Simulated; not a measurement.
Surface: Si(100) 2x1 dimer surface, one row of 4 dimers, 5 layers, bottom layer H-capped and fixed, every top atom capped by H; cell 7.7 x 15.3 Å; one H replaced by OH; about 5 Å thick over the host's atoms, 24 atoms held; the lower dihydride is canted and the layers over it are shifted sideways by a few tenths of an Å, alike in all states. Method: PBE-D3(BJ) (plane waves to 420 eV, PAW). Sampling: 2x1x1 k points. The slab states were run without spin polarisation. A thicker slab, a larger cell or a denser mesh can move such energies by a tenth of an eV or more. The forward barrier is the saddle point's height over the relaxed start, where TMA is already bound through Al to the surface O-H group's oxygen (O–Al 2.00 Å), and the backward barrier is its height over the relaxed end (climbing-image NEB, finished by a saddle search where needed); no vibrational corrections are included. The saddle order is not shown. The ends were relaxed from one prepared geometry each.

Structure at the top of the path for: TMA exchanges a ligand with a surface O-H group and alkane forms.

```yaml
crystal:
  lattice:
    - [7.66716, 0.00000, 0.00000]
    - [0.00000, 15.33432, 0.00000]
    - [0.00000, 0.00000, 27.50000]
  atoms:
    - { symbol: Si, position: [0.21845, 0.04182, 0.27658] }
    - { symbol: Si, position: [0.21873, 0.29158, 0.27676] }
    - { symbol: Si, position: [0.53201, 0.04188, 0.27663] }
    - { symbol: Si, position: [0.53209, 0.29208, 0.27666] }
    - { symbol: Si, position: [0.13879, 0.16677, 0.23223] }
    - { symbol: Si, position: [0.13712, 0.41629, 0.23236] }
    - { symbol: Si, position: [0.61196, 0.16693, 0.23235] }
    - { symbol: Si, position: [0.61192, 0.41648, 0.23187] }
    - { symbol: Si, position: [0.37542, 0.16091, 0.17834] }
    - { symbol: Si, position: [0.37400, 0.41097, 0.17834] }
    - { symbol: Si, position: [0.87524, 0.16550, 0.18685] }
    - { symbol: Si, position: [0.87490, 0.41523, 0.18656] }
    - { symbol: Si, position: [0.37511, 0.03512, 0.13036] }
    - { symbol: Si, position: [0.37498, 0.28513, 0.13035] }
    - { symbol: Si, position: [0.87502, 0.04076, 0.13599] }
    - { symbol: Si, position: [0.87512, 0.29050, 0.13584] }
    - { symbol: Si, position: [0.12500, 0.06250, 0.08644] }
    - { symbol: Si, position: [0.12500, 0.31250, 0.08644] }
    - { symbol: Si, position: [0.62500, 0.06250, 0.08644] }
    - { symbol: Si, position: [0.62500, 0.31250, 0.08644] }
    - { symbol: H, position: [0.10931, 0.02534, 0.03636] }
    - { symbol: H, position: [0.12448, 0.15942, 0.07912] }
    - { symbol: H, position: [0.10930, 0.27535, 0.03636] }
    - { symbol: H, position: [0.12444, 0.40943, 0.07914] }
    - { symbol: H, position: [0.64066, 0.02534, 0.03637] }
    - { symbol: H, position: [0.62555, 0.15942, 0.07913] }
    - { symbol: H, position: [0.64067, 0.27534, 0.03636] }
    - { symbol: H, position: [0.62563, 0.40943, 0.07915] }
    - { symbol: H, position: [0.60221, 0.04088, 0.32761] }
    - { symbol: H, position: [0.14805, 0.04086, 0.32754] }
    - { symbol: H, position: [0.14919, 0.29015, 0.32775] }
    - { symbol: H, position: [0.60288, 0.29168, 0.32756] }
    - { symbol: Si, position: [0.21638, 0.54183, 0.27605] }
    - { symbol: Si, position: [0.21861, 0.79207, 0.27678] }
    - { symbol: Si, position: [0.52947, 0.54183, 0.27562] }
    - { symbol: Si, position: [0.53195, 0.79180, 0.27672] }
    - { symbol: Si, position: [0.13705, 0.66726, 0.23239] }
    - { symbol: Si, position: [0.13876, 0.91678, 0.23223] }
    - { symbol: Si, position: [0.61211, 0.66726, 0.23207] }
    - { symbol: Si, position: [0.61194, 0.91674, 0.23235] }
    - { symbol: Si, position: [0.37414, 0.66075, 0.17846] }
    - { symbol: Si, position: [0.37541, 0.91088, 0.17834] }
    - { symbol: Si, position: [0.87476, 0.66579, 0.18659] }
    - { symbol: Si, position: [0.87520, 0.91552, 0.18685] }
    - { symbol: Si, position: [0.37480, 0.53514, 0.13036] }
    - { symbol: Si, position: [0.37507, 0.78503, 0.13039] }
    - { symbol: Si, position: [0.87508, 0.54075, 0.13595] }
    - { symbol: Si, position: [0.87506, 0.79093, 0.13588] }
    - { symbol: Si, position: [0.12500, 0.56250, 0.08644] }
    - { symbol: Si, position: [0.12500, 0.81250, 0.08644] }
    - { symbol: Si, position: [0.62500, 0.56250, 0.08644] }
    - { symbol: Si, position: [0.62500, 0.81250, 0.08644] }
    - { symbol: H, position: [0.10931, 0.52534, 0.03636] }
    - { symbol: H, position: [0.12448, 0.65942, 0.07912] }
    - { symbol: H, position: [0.10930, 0.77535, 0.03636] }
    - { symbol: H, position: [0.12444, 0.90943, 0.07914] }
    - { symbol: H, position: [0.64066, 0.52534, 0.03637] }
    - { symbol: H, position: [0.62555, 0.65942, 0.07913] }
    - { symbol: H, position: [0.64067, 0.77534, 0.03636] }
    - { symbol: H, position: [0.62563, 0.90943, 0.07915] }
    - { symbol: H, position: [0.15386, 0.54075, 0.32776] }
    - { symbol: H, position: [0.14904, 0.79164, 0.32777] }
    - { symbol: H, position: [0.60254, 0.79037, 0.32764] }
    - { symbol: O, position: [0.60454, 0.54016, 0.33303] }
    - { symbol: H, position: [0.53739, 0.54086, 0.36966] }
    - { symbol: Al, position: [0.77466, 0.54106, 0.38399] }
    - { symbol: C, position: [0.54447, 0.54147, 0.42659] }
    - { symbol: H, position: [0.46251, 0.48312, 0.43076] }
    - { symbol: H, position: [0.62851, 0.54187, 0.45935] }
    - { symbol: H, position: [0.46224, 0.59982, 0.43038] }
    - { symbol: C, position: [0.89483, 0.65426, 0.38473] }
    - { symbol: H, position: [0.80999, 0.70766, 0.39712] }
    - { symbol: H, position: [0.01201, 0.65438, 0.40783] }
    - { symbol: H, position: [0.93844, 0.67146, 0.34779] }
    - { symbol: C, position: [0.89591, 0.42821, 0.38569] }
    - { symbol: H, position: [0.01240, 0.42883, 0.40905] }
    - { symbol: H, position: [0.81119, 0.37487, 0.39822] }
    - { symbol: H, position: [0.94075, 0.41037, 0.34896] }
```

```
Property                                                                          Value
-----------------------------------------------  --------------------------------------
Forward barrier                                                                 0.38 eV
Backward barrier                                                                1.51 eV
Path length                                                                      7.82 Å
Band iterations                                                                       9
Movable images                                                                        7
Barrier without the D3 term at these geometries                                 0.26 eV
Cost of this run                                 about 60 core-minutes (a rough figure)
```

Here TMA is trimethylaluminium monomer, Al(CH3)3.
